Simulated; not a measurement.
Starting structure for a constructed model of the (0001) surface of wurtzite ZnO, Zn-terminated, 2x2 Mg adatom at T4 (bottom of the slab: 2 H on 4 bottom sites).

```
CELL_PARAMETERS angstrom
      6.55898     0.00000     0.00000
     -3.27949     5.68024     0.00000
      0.00000     0.00000    30.50000
ATOMIC_POSITIONS crystal
  O  0.33333 0.16667 0.30058
  O  0.83333 0.16667 0.30058
  O  0.33333 0.66667 0.30058
  O  0.83333 0.66667 0.30058
  Zn 0.16667 0.33333 0.32157
  Zn 0.66667 0.33333 0.32157
  Zn 0.16667 0.83333 0.32157
  Zn 0.66667 0.83333 0.32157
  O  0.16667 0.33333 0.38737
  O  0.66667 0.33333 0.38737
  O  0.16667 0.83333 0.38737
  O  0.66667 0.83333 0.38737
  Zn 0.33333 0.16667 0.40836
  Zn 0.83333 0.16667 0.40836
  Zn 0.33333 0.66667 0.40836
  Zn 0.83333 0.66667 0.40836
  O  0.33333 0.16667 0.47415
  O  0.83333 0.16667 0.47415
  O  0.33333 0.66667 0.47415
  O  0.83333 0.66667 0.47415
  Zn 0.16667 0.33333 0.49514
  Zn 0.66667 0.33333 0.49514
  Zn 0.16667 0.83333 0.49514
  Zn 0.66667 0.83333 0.49514
  O  0.16667 0.33333 0.56093
  O  0.66667 0.33333 0.56093
  O  0.16667 0.83333 0.56093
  O  0.66667 0.83333 0.56093
  Zn 0.33333 0.16667 0.58192
  Zn 0.83333 0.16667 0.58192
  Zn 0.33333 0.66667 0.58192
  Zn 0.83333 0.66667 0.58192
  O  0.33333 0.16667 0.64772
  O  0.83333 0.16667 0.64772
  O  0.33333 0.66667 0.64772
  O  0.83333 0.66667 0.64772
  Zn 0.16667 0.33333 0.66871
  Zn 0.66667 0.33333 0.66871
  Zn 0.16667 0.83333 0.66871
  Zn 0.66667 0.83333 0.66871
  H  0.33333 0.16667 0.26681
  H  0.83333 0.66667 0.26681
  Mg 0.33333 0.16667 0.73319
```

Level of theory: PBE (plane waves to 420 eV, PAW).

Slab: 43 atoms, 14.2 Å thick at the start with caps and adatoms; k 4x4x1, smearing 0.025 eV, dipole-corrected; 8 atoms held, the rest relaxed; held to the start's symmetry, so lower structures may exist; no spin (no spin-polarised run to compare, though such a face may carry moments), no spin-orbit, no U. Held atoms (counted from 1): 9, 10, 11, 12, 13, 14, 15, 16.

Which atoms move most when this structure relaxes, how far, and what energy is gained?

the energy falls by 0.78 eV. It is one candidate, not shown to be the stable structure of the face. Moves over a fifth of the largest (Å, atoms counted from 1):

| atom | Δx | Δy | Δz |
|---|---|---|---|
| Zn40 | 0.00 | 0.00 | -0.33 |
| Zn6 | 0.13 | -0.07 | 0.03 |
| Zn7 | 0.13 | -0.07 | 0.03 |
| Zn37 | -0.07 | 0.04 | 0.12 |
| Zn38 | 0.07 | 0.03 | 0.10 |
| Zn39 | 0.00 | -0.07 | 0.10 |
| Mg43 | 0.00 | 0.00 | 0.13 |
| Zn5 | -0.10 | 0.06 | -0.03 |
| Zn8 | -0.10 | 0.06 | -0.03 |
| O33 | 0.00 | 0.00 | 0.11 |
| Zn29 | 0.00 | 0.00 | 0.08 |
| H41 | 0.03 | -0.02 | 0.08 |
| H42 | 0.03 | -0.02 | 0.08 |

Path of the relaxation:

| step | E − E_final (eV) |
|---|---|
| 1 | 0.780 |
| 2 | 0.261 |
| 3 | 0.040 |
| 4 | 0.023 |
| 6 | 0.002 |
| 7 | 0.001 |
| 8 | 0.000 |
| 9 | 0.000 |
